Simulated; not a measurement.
BP under load (space group R3m), r2SCAN with spin-orbit coupling, rigid bands run with an electronic-structure code. Condition of this run: biaxial stress in (111) of -4 GPa (compression positive) (the target of the relaxation). Band gap 1.35 eV, N_c = 4.09e19 cm⁻³ and N_v = 8.49e18 cm⁻³ at 300 K, direction-averaged conductivity masses of 0.325 mₑ (electrons) and 0.344 mₑ (holes). Take k_BT = 0.02585 eV.

Find the intrinsic carrier density and the intrinsic Fermi level.

n_i = √(N_c N_v) exp(−E_g/2k_BT) = 1.86e19 × exp(−26.11) = 8.5e7 cm⁻³. The level lies (k_BT/2) ln(N_v/N_c) = -20 meV from mid-gap (positive towards the conduction band). Each 0.1 eV added to the gap lowers n_i by a factor of 6.9.

What thermal injection velocity √(2k_BT/πm) limits a ballistic channel?

9.44e6 cm/s for electrons and 9.17e6 cm/s for holes, a ratio of √(m_h/m_e) = 1.03, for dilute carriers and the direction-averaged masses. Under this load holes are much lighter along [111] than in the (111) plane, so the hole velocity in a real channel depends strongly on its direction.

What built-in voltage has an abrupt junction with N_A = 1e17 and N_D = 1e18 cm⁻³, all dopants ionised?

V_bi = E_g/e − (k_BT/e) ln(N_c N_v/(N_A N_D)) = 1.35 − 0.02585 × 8.15 = 1.14 V, for the computed gap.

Rigid bands with the computed gap; masses take one relaxation time for all states. Geometry: cell and atoms relaxed with PBEsol.
